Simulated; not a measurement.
A computed series for GaP: thickness series

Take GaP in the zinc blende structure (space group F-43m, No. 216) as the base.

```yaml
crystal:
  lattice:
    - [0.00000, 2.75302, 2.75302]
    - [2.75302, 0.00000, 2.75302]
    - [2.75302, 2.75302, 0.00000]
  atoms:
    - { symbol: P, position: [0.75000, 0.75000, 0.75000] }
    - { symbol: Ga, position: [0.00000, 0.00000, 0.00000] }
```

Cartesian axes are those of the cell as printed.

Free-standing slabs (2 atom(s) a layer) normal to [110] with 15 Å of vacuum; in-plane cell held at bulk.

The values are results of PBE/PAW, no spin-orbit coupling, not measurements.

Notes on the quantities. excess energy per area of both faces: slab less bulk energy over the cell's area: twice a surface energy; layer's space group: with vacuum.

| change | gap character | excess energy per area of both faces | layer's space group | smallest direct gap |
|---|---|---|---|---|
| base | – | – | – | 1.58 eV |
| 1 layer | – | – | Pmm2 (No. 25) | – |
| 2 layers | indirect, Γ → k = (0.444, 0, 0) in the run's primitive reciprocal basis | 1.14 J/m² | Pmn2_1 (No. 31) | 2.05 eV |
| 3 layers | indirect, Γ → X | 1.60 J/m² | Pmm2 (No. 25) | 0.91 eV |
| 4 layers | indirect, Γ → k = (0.444, 0, 0) in the run's primitive reciprocal basis | 1.48 J/m² | Pmn2_1 (No. 31) | 1.86 eV |
| 5 layers | indirect, Γ → X | 1.51 J/m² | Pmm2 (No. 25) | ___ |
| 6 layers | indirect, Γ → k = (0.444, 0, 0) in the run's primitive reciprocal basis | 1.50 J/m² | Pmn2_1 (No. 31) | 1.75 eV |
| 7 layers | indirect, Γ → X | 1.51 J/m² | Pmm2 (No. 25) | 1.67 eV |

Q: What belongs in the blanks?

A: 
- 5 layers, smallest direct gap: 1.71 eV

Slab and bulk use different k-meshes, which limits the precision of the excess energy. Stability against distortions was not tested. The real GaP has an indirect gap at ambient pressure; PBE orders its close-lying valleys differently. The final runs are not spin-polarised. k-point labels follow each cell's own Brillouin zone. The slabs' k-mesh is 9 × 6 × 1 and Γ-centred: 0.444 is its point next to the zone edge at 0.5, which it lacks along that axis, so the true minimum may lie at the edge.
